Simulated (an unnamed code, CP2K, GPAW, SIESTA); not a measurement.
# the (001) slab of BP (cut from a parent of space group no. 216; 8 atoms in the cell) computed with different codes at matched settings

Self-consistent single point.

```
BP
1.0
    3.21027     0.00000     0.00000
   -3.21027     3.21027     0.00000
    0.00000     0.00000    19.94500
B P
4 4
Direct
  0.94734   0.96648   0.47384
  0.02080   0.48987   0.34900
  0.00093   0.98394   0.69291
  0.01584   0.53127   0.58689
  0.50270   0.47931   0.41869
  0.53367   0.02380   0.30136
  0.47560   0.50403   0.64076
  0.50313   0.02129   0.53655
```

Shared settings, as the unnamed code writes them: kpoints.mp_grid.grid = 6 5 1; scf.occupations.method = fermi_dirac; scf.occupations.width = 0.1 eV. Potentials and cutoffs stand in the table.

| code | model | largest force (eV/Å) | cutoff |
|---|---|---|---|
| SIESTA | LDA PW92, numerical atomic orbitals DZP, PseudoDojo LDA standard norm-conserving potentials (rewritten from UPF to PSML) | 4.462 | grid 300 Ry |
| GPAW | LDA (Perdew-Wang 92), GPAW PAW datasets LDA (gpaw-data 1.0.1) | 4.121 | 950 eV |
| CP2K | LDA (Pade form), GPW, DZVP-MOLOPT-SR-GTH basis, GTH-PADE potentials (GTH_POTENTIALS) | 4.161 | grid 400 Ry |
| unnamed code | LDA (PW92), default PAW files made with PBE | 4.094 | 420 eV |

Size of the force on each atom (eV/Å): Sizes of forces hide their directions.

```csv
code,B1,B2,B3,B4,P5,P6,P7,P8
SIESTA,1.612,4.462,1.489,1.072,1.729,3.114,2.594,3.049
GPAW,1.553,4.121,1.554,0.997,1.623,2.758,2.577,2.914
CP2K,1.590,4.161,1.563,1.008,1.633,2.772,2.585,2.949
unnamed code,1.547,4.094,1.560,0.990,1.614,2.724,2.565,2.896
```

On the unnamed code's run: spin polarisation is off, though cut faces can carry moments; the slab shows no gap. The two faces of this cut differ, and no dipole correction was used.

The spread over the programs that give each value: largest force within 0.368 eV/Å.

SIESTA and CP2K use small atom-centred bases, whose incompleteness enters pressures, forces and empty levels differently from a plane-wave cutoff. In the force vectors, SIESTA (by 0.391) lies more than 0.08 eV/Å from the median of the plane-wave programs.

The shared mesh is coarse (it stands for a supercell whose shortest vector is 16 Å), so the values are not converged in it.

The starting cell has typed, rounded lattice constants, without a prior relaxation at this level. The slab is cut from that crystal, and its faces are unrelaxed. Its atoms were displaced at random.

Keys are those of the unnamed code.
